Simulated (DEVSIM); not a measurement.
Device: TiN/SiO2/n-InP capacitor, at 400 K.

```csv
layer (left to right),material,thickness (nm),Nd (cm⁻³)
1,SiO2,10.0,-
2,InP,2300,7.6e16
```

Metal gate on the left, work function 4.7 eV. Fixed charge at the semiconductor interface -2.1e10 cm⁻² (in units of +e); no interface traps.

The device is made up for the run: typed textbook-type constants, with dimensions and the other settings drawn at random. Values at 300 K; Nc and Nv go as T^1.5, mobilities as T to minus their exponent, the gap by Varshni's rule with the affinity fixed.

```
parameter         SiO2       InP
----------------  ----  --------
gap (eV)             9     1.344
affinity (eV)      0.9      4.38
permittivity       3.9      12.5
Nc (cm⁻³)            -    5.7e17
Nv (cm⁻³)            -    1.1e19
Varshni α (eV/K)     -  0.000363
Varshni β (K)        -       162
```

DEVSIM, 1D Poisson equation in equilibrium, Boltzmann statistics, complete ionisation; no quantum confinement or tunnelling. Metal contacts follow the ideal Schottky-Mott rule: no Fermi-level pinning, no interface dipoles.

Question: Tabulate band edges, carrier densities and field at -0.7 V on the gate.

Answer: Energies count from the Fermi level of the right contact; mesh points crowd at the junctions.

| x (μm) | Ec (eV) | Ev (eV) | n (cm⁻³) | p (cm⁻³) | field (V/cm) |
|---|---|---|---|---|---|
| 0.000 | 4.500 | -4.500 | < 1e2 | < 1e2 | -340000 |
| 0.001241 | 4.457 | -4.543 | < 1e2 | < 1e2 | -340000 |
| 0.003363 | 4.384 | -4.616 | < 1e2 | < 1e2 | -340000 |
| 0.006616 | 4.272 | -4.728 | < 1e2 | < 1e2 | -340000 |
| 0.009267 | 4.180 | -4.820 | < 1e2 | < 1e2 | -340000 |
| 0.01031 | 0.672 | -0.640 | 3.0e9 | 1.5e11 | -110000 |
| 0.01205 | 0.653 | -0.659 | 5.2e9 | 8.5e10 | -110000 |
| 0.01770 | 0.593 | -0.718 | 2.9e10 | 1.5e10 | -100000 |
| 0.02814 | 0.492 | -0.819 | 5.5e11 | 8.2e8 | -91000 |
| 0.04951 | 0.324 | -0.988 | 7.3e13 | 6100000 | -67000 |
| 0.09746 | 0.124 | -1.188 | 2.4e16 | 18000 | -19000 |
| 0.2536 | 0.084 | -1.227 | 7.6e16 | 5900 | ≈ 0 |
| 0.5423 | 0.084 | -1.227 | 7.6e16 | 5900 | ≈ 0 |
| 1.160 | 0.084 | -1.227 | 7.6e16 | 5900 | ≈ 0 |
| 1.894 | 0.084 | -1.227 | 7.6e16 | 5900 | ≈ 0 |
| 2.120 | 0.084 | -1.227 | 7.6e16 | 5900 | ≈ 0 |
| 2.220 | 0.084 | -1.227 | 7.6e16 | 5900 | ≈ 0 |
| 2.269 | 0.084 | -1.227 | 7.6e16 | 5900 | ≈ 0 |
| 2.296 | 0.084 | -1.227 | 7.6e16 | 5900 | ≈ 0 |
| 2.304 | 0.084 | -1.227 | 7.6e16 | 5900 | ≈ 0 |
| 2.308 | 0.084 | -1.227 | 7.6e16 | 5900 | ≈ 0 |
| 2.310 | 0.084 | -1.227 | 7.6e16 | 5900 | ≈ 0 |
